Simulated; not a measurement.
# BP (I-4m2): band-edge transport data

Input:

```
BP
1.0
    0.00000     2.33871     2.22306
    2.33871     0.00000     2.22306
    2.33871     2.33871     0.00000
B P
1 1
Direct
  0.00000   0.00000   0.00000
  0.25000   0.25000   0.25000
```

Level of theory: PBE with spin-orbit coupling, rigid bands (plane waves, PAW). Condition of this run: biaxial stress in (001) of -12 GPa (compression positive) (the target of the relaxation). Cell: cell and atoms relaxed with PBEsol, then loaded as said.

| Quantity | Result |
|---|---|
| band gap | 0.56 eV |
| electron conductivity mass (300 K, dilute) | 0.24 (x), 0.24 (y), 1.15 (z) mₑ |
| hole conductivity mass (300 K, dilute) | 0.27 (x), 0.27 (y), 0.41 (z) mₑ |
| effective density of states N_c (300 K) | 1.3e19 cm⁻³ |
| effective density of states N_v (300 K) | 4.0e18 cm⁻³ |
| density-of-states mass, electrons | 0.64 mₑ |
| density-of-states mass, holes | 0.29 mₑ |
| Seebeck coefficient, n-type 1e19 cm⁻³, 300 K | -240 μV/K |
| best n-type power factor at 300 K for τ = 10 fs (best axis; densities from 1e16 to 1e21 cm⁻³ tried, whether or not they can be reached) | 8.4 μW/(cm·K²) at 3e19 cm⁻³ |
| Seebeck coefficient, p-type 1e19 cm⁻³, 300 K | 158 μV/K |

Rigid bands; masses and Seebeck coefficients take one relaxation time τ for all states and one kind of carrier; polarons and phonon drag are left out. Geometry: cell and atoms relaxed with PBEsol.
